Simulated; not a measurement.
For antifluorite Li2Te, r²SCAN+SOC (PAW) gives:

* **lattice parameter a**: 6.513 Å
* **bulk modulus**: 26.7 GPa
* **band gap at the measured cell**: 2.68 eV

Q: What does PBE0 (PAW) give for the same quantities?

A: 
- lattice constant a: 6.482 Å (shrinks by 0.5 %)
- bulk modulus: 27.5 GPa (goes up by 3.0 %)
- band gap at the measured cell: 3.84 eV (grows by 1.16 eV)

For comparison: lattice constant a 6.517 Å (measured, temperature not stated, no zero-point or thermal correction; as tabulated in Syrotyuk et al. (2015), arXiv:1510.06546).

Changes are worked out from the printed values.

Unless a cell is named, each level is at its own relaxed cell (r²SCAN+SOC 23.02, PBE0 22.69 Å³/atom).

Spin–orbit coupling is included only where a level's name says +SOC; with heavier elements it mostly lowers gaps and can invert bands. Density-functional gaps are differences of (generalised) Kohn–Sham levels.

The program's density-functional and Hartree–Fock values are scalar-relativistic unless marked +SOC, with PAW data made under PBE.
